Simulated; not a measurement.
A structure of Sr(Ti,Ge)O3 alloy cell Sr2TiGeO6 (perovskite start) off equilibrium:

```yaml
crystal:
  lattice:
    - [3.90664, 3.90616, -0.00047]
    - [-3.90714, 3.90666, 0.00040]
    - [-0.00086, -0.00007, 7.79120]
  atoms:
    - { symbol: Sr, position: [0.99455, 0.00050, 0.99380] }
    - { symbol: Sr, position: [0.99366, 0.00149, 0.50448] }
    - { symbol: Sr, position: [0.49482, 0.50022, 0.99401] }
    - { symbol: Sr, position: [0.49391, 0.50115, 0.50463] }
    - { symbol: Ti, position: [0.49459, 0.00045, 0.24892] }
    - { symbol: Ge, position: [0.49379, 0.00085, 0.74877] }
    - { symbol: Ti, position: [0.99470, 0.50052, 0.24898] }
    - { symbol: Ge, position: [0.99385, 0.50095, 0.74896] }
    - { symbol: O, position: [0.50057, 0.00216, 0.99206] }
    - { symbol: O, position: [0.48826, 0.99842, 0.50554] }
    - { symbol: O, position: [0.98849, 0.49842, 0.99236] }
    - { symbol: O, position: [0.00047, 0.50225, 0.50592] }
    - { symbol: O, position: [0.24845, 0.74543, 0.24520] }
    - { symbol: O, position: [0.24105, 0.75329, 0.75341] }
    - { symbol: O, position: [0.74086, 0.25414, 0.25289] }
    - { symbol: O, position: [0.74498, 0.24949, 0.74442] }
    - { symbol: O, position: [0.24151, 0.24634, 0.24691] }
    - { symbol: O, position: [0.24549, 0.25217, 0.75172] }
    - { symbol: O, position: [0.74855, 0.75430, 0.25126] }
    - { symbol: O, position: [0.74151, 0.74853, 0.74630] }
```

These are PBE (plane waves to 420 eV, PAW) values and carry that method's errors. Spin–orbit coupling is left out; the runs are not spin-polarised. Its k-point mesh 4×4×3, Fermi–Dirac width 0.01 eV.

Problem. What forces act on the atoms (eV/Å, in the order given), and what is the pressure?

Solution. 
```
atom      Fx      Fy      Fz
----  ------  ------  ------
Sr1   -0.005  -0.002  -0.018
Sr2    0.019  -0.009   0.007
Sr3   -0.018  -0.008  -0.025
Sr4    0.012  -0.002  -0.002
Ti5   -0.011   0.004   0.001
Ge6    0.009  -0.005   0.024
Ti7   -0.018   0.003   0.011
Ge8    0.012   0.002   0.011
O9     0.005  -0.001   0.178
O10   -0.015  -0.009  -0.138
O11   -0.022  -0.014   0.140
O12    0.010  -0.001  -0.174
O13   -0.009   0.052   0.001
O14    0.019   0.006   0.014
O15    0.008  -0.006  -0.011
O16    0.030   0.005  -0.009
O17   -0.031  -0.038   0.003
O18   -0.008   0.017  -0.007
O19    0.009   0.001  -0.015
O20    0.005   0.004   0.006
```

Pressure: -0.89 GPa.
